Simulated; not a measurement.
Start of a relaxation of wurtzite AlN, (0001) cell:

```
CELL_PARAMETERS angstrom
      3.13000     0.00000     0.00000
     -1.56500     2.71066     0.00000
      0.00000     0.00000     5.02000
ATOMIC_POSITIONS crystal
  Al 0.33333 0.66667 0.00000
  N  0.33333 0.66667 0.37600
  Al 0.66667 0.33333 0.50000
  N  0.66667 0.33333 0.87600
```

Method: PBE (plane waves to 420 eV, PAW). Spin–orbit coupling is left out. Its k-point mesh 12×12×6, Fermi–Dirac width 0.01 eV.

Held fixed: nothing of the cell; free forces relaxed under 0.01 eV/Å.

Problem. What does it relax into, and how much energy is released?

Solution. The energy falls by 0.009 eV, and the end has space group P6_3mc, which the start had and the run cannot lower.

```
CELL_PARAMETERS angstrom
      3.13020     0.00000     0.00000
     -1.56510     2.71083     0.00000
      0.00000     0.00000     5.01845
ATOMIC_POSITIONS crystal
  Al 0.33333 0.66667 0.99724
  N  0.33333 0.66667 0.37876
  Al 0.66667 0.33333 0.49724
  N  0.66667 0.33333 0.87876
```
